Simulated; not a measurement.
diamond-type Ge, (001) cell, strained to Ge +3.0% (held in plane at the lattice of Ge strained by +3 %): strain +3.10 and +3.10 % in plane, -2.28 % along the normal after relaxing.

```yaml
crystal:
  lattice:
    - [4.19998, 0.00000, 0.00000]
    - [0.00000, 4.19998, 0.00000]
    - [0.00000, 0.00000, 5.62989]
  atoms:
    - { symbol: Ge, position: [0.00000, 0.00000, 0.00000] }
    - { symbol: Ge, position: [0.50000, 0.00000, 0.25000] }
    - { symbol: Ge, position: [0.50000, 0.50000, 0.50000] }
    - { symbol: Ge, position: [0.00000, 0.50000, 0.75000] }
```

Values marked by level come from PBE (plane waves to 420 eV, PAW); r2SCAN (plane waves to 500 eV, PAW); PBE with spin-orbit coupling (plane waves to 420 eV, PAW); HSE06 (plane waves to 420 eV, PAW); HSE06 with spin-orbit coupling (plane waves to 420 eV, PAW). Geometries and values that name no level are of the first. Values not marked SOC have no spin–orbit coupling; PBE gaps are too small against experiment. Its k-point mesh 8×8×6, Fermi–Dirac width 0.01 eV. HSE06 ran on meshes of its own (5×5×4, 4×4×3); its edges and gaps are taken over the mesh and over extra points off it, mostly where PBE has its edges.

All levels ran on one geometry.

| level | mesh | gap (eV) | valence edge over the mean potential (eV) | conduction edge (eV) |
|---|---|---|---|---|
| PBE | 8×8×6 | closed, bands overlapping by 0.3 | – | – |
| r2SCAN | 8×8×6 | closed, bands overlapping by 0.1 | – | – |
| HSE06 | 5×5×4 | ___ | – | – |
| PBE+SOC | 8×8×6 | closed, bands overlapping by 0.3 | – | – |
| HSE06+SOC | 4×4×3 | ___ | ___ | ___ |

Task: Some entries are withheld; supply them.

Result: 
- HSE06, gap (eV): 0.07
- HSE06+SOC, gap (eV): 0.11
- HSE06+SOC, valence edge over the mean potential (eV): 3.28
- HSE06+SOC, conduction edge (eV): 3.39
